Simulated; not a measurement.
A structure of (Ga,Al)2O3 alloy cell Al3GaO6 (beta-gallia start) off equilibrium:

```xyz
40
Lattice="0.0000 -5.9251 0.0000 11.6935 0.0000 -2.9140 -0.0065 0.0000 5.7229" Properties=species:S:1:pos:R:3 pbc="T T T"
Ga     1.0465    -0.0015     4.2950
Al     1.0689    -2.9625     4.2917
Al     6.9156    -1.4813     2.8347
Ga     6.8932    -4.4424     2.8380
Ga    10.6404    -0.0015    -1.4861
Al    10.6180    -2.9625    -1.4828
Al     4.7713    -1.4813    -0.0258
Ga     4.7937    -4.4424    -0.0291
Al     7.7019    -0.0120    -0.1002
Al     7.7037    -2.9500    -0.1042
Al     1.8569    -1.4939     1.3528
Al     1.8552    -4.4318     1.3568
Al     3.9850    -0.0120     2.9091
Al     3.9833    -2.9500     2.9131
Al     9.8300    -1.4939     1.4561
Al     9.8317    -4.4318     1.4520
O      1.9040     0.0021     0.1996
O      1.8895    -2.9653     0.1503
O      7.7363    -1.4785    -1.3067
O      7.7507    -4.4459    -1.2574
O      9.7830     0.0021     2.6092
O      9.7974    -2.9654     2.6585
O      3.9507    -1.4785     4.1155
O      3.9362    -4.4459     4.0662
O      2.0429    -0.0090     2.6953
O      2.0324    -2.9545     2.7433
O      7.8792    -1.4893     1.2863
O      7.8896    -4.4348     1.2383
O      9.6441    -0.0090     0.1135
O      9.6545    -2.9545     0.0655
O      3.8078    -1.4893     1.5225
O      3.7973    -4.4348     1.5705
O      5.8276    -0.0540     0.0276
O      5.8284    -2.9072     0.0228
O     11.6751    -1.5366    -1.4342
O     11.6743    -4.3898    -1.4294
O      5.8593    -0.0540     2.7813
O      5.8586    -2.9072     2.7861
O      0.0118    -1.5366     4.2431
O      0.0126    -4.3898     4.2383
```

The numbers are results of PBE (plane waves to 420 eV, PAW), not measurements. No spin–orbit coupling. Its k-point mesh 4×2×4, Fermi–Dirac width 0.01 eV.

Question: What forces act on the atoms (eV/Å, in the order given), and what is the pressure?

Answer: 
```
atom      Fx      Fy      Fz
----  ------  ------  ------
Ga1   -0.108   0.000  -0.068
Al2   -0.178   0.004   0.011
Al3   -0.178  -0.004   0.011
Ga4   -0.108   0.000  -0.068
Ga5    0.108   0.000   0.068
Al6    0.178   0.004  -0.011
Al7    0.178  -0.004  -0.011
Ga8    0.108   0.000   0.068
Al9   -0.020  -0.046  -0.019
Al10  -0.024   0.050  -0.016
Al11  -0.024  -0.050  -0.016
Al12  -0.020   0.046  -0.019
Al13   0.020  -0.046   0.019
Al14   0.024   0.050   0.016
Al15   0.024  -0.050   0.016
Al16   0.020   0.046   0.019
O17    0.056   0.011   0.066
O18    0.073  -0.009  -0.021
O19    0.073   0.009  -0.021
O20    0.056  -0.011   0.066
O21   -0.056   0.011  -0.066
O22   -0.073  -0.009   0.021
O23   -0.073   0.009   0.021
O24   -0.056  -0.011  -0.066
O25    0.030   0.013   0.017
O26   -0.002  -0.005   0.077
O27   -0.002   0.005   0.077
O28    0.030  -0.013   0.017
O29   -0.030   0.013  -0.017
O30    0.002  -0.005  -0.077
O31    0.002   0.005  -0.077
O32   -0.030  -0.013  -0.017
O33   -0.110  -0.001   0.030
O34   -0.103   0.002   0.022
O35   -0.103  -0.002   0.022
O36   -0.110   0.001   0.030
O37    0.110  -0.001  -0.030
O38    0.103   0.002  -0.022
O39    0.103  -0.002  -0.022
O40    0.110   0.001  -0.030
```

Pressure: 0.19 GPa.
